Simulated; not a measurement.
We consider Rb₂TiCl₆ (Fm-3m, No. 225, 9 atoms in the cell; start COD 1010193), described by r²SCAN+rVV10 (PAW).

Run with plane-wave cutoff 560 eV, 6×6×6 k mesh, Fermi–Dirac smearing 0.01 eV, no spin polarisation, scalar-relativistic PAW data made under PBE.

Cell (relaxed at this level):

```
Rb2TiCl6
1.0
    0.00000     4.92403     4.92403
    4.92403     0.00000     4.92403
    4.92403     4.92403     0.00000
Rb Ti Cl
2 1 6
Cartesian
  7.38605   7.38605   7.38605
  2.46202   2.46202   2.46202
  0.00000   0.00000   0.00000
  4.92403   4.92403   7.50124
  4.92403   4.92403   2.34682
  4.92403   7.50124   4.92403
  4.92403   2.34682   4.92403
  7.50124   4.92403   4.92403
  2.34682   4.92403   4.92403
```

### Question
Give the computed band gap, smallest direct gap on the k points sampled and Γ–Γ gap.

### Answer

- band gap = 2.41 eV
- smallest direct gap on the k points sampled = 2.43 eV
- Γ–Γ gap = 2.45 eV

Note: the relaxation could not lower the start's symmetry, so a distorted cell can lie lower.

Spin–orbit coupling is not included.
